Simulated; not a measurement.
**KNbO₃ (R3m): band-edge transport data**

Data:

```xyz
5
Lattice="2.8289 1.6333 2.3165 -2.8289 1.6333 2.3165 0.0000 -3.2665 2.3165" Properties=species:S:1:pos:R:3 pbc="T T T"
K      0.0000     0.0000     6.8500
Nb     0.0000     0.0000     3.4492
O      1.4101     0.8141     4.4279
O     -1.4101     0.8141     4.4279
O      0.0000    -1.6283     4.4279
```

All values below come from PBEsol with spin-orbit coupling, rigid bands (plane waves, PAW). How the cell was made: cell and atoms relaxed with PBEsol.

- band gap: 2.15 eV
- electron conductivity mass (300 K, dilute): 1.08 (x), 1.08 (y), 0.82 (z) mₑ
- hole conductivity mass (300 K, dilute): 2.0 mₑ
- effective density of states N_c (300 K): 4.1e19 cm⁻³
- effective density of states N_v (300 K): 3.1e20 cm⁻³
- density-of-states mass, electrons: 1.40 mₑ
- density-of-states mass, holes: 5.3 mₑ
- Seebeck coefficient, n-type 1e19 cm⁻³, 300 K: -371 μV/K
- Seebeck coefficient, p-type 1e19 cm⁻³, 300 K: 554 μV/K

Rigid bands; masses and Seebeck coefficients take one relaxation time τ for all states and one kind of carrier; polarons and phonon drag are left out.

Computed structure with no diffraction record at hand here (it may be known, metastable or hypothetical): KNbO3 (R3m).
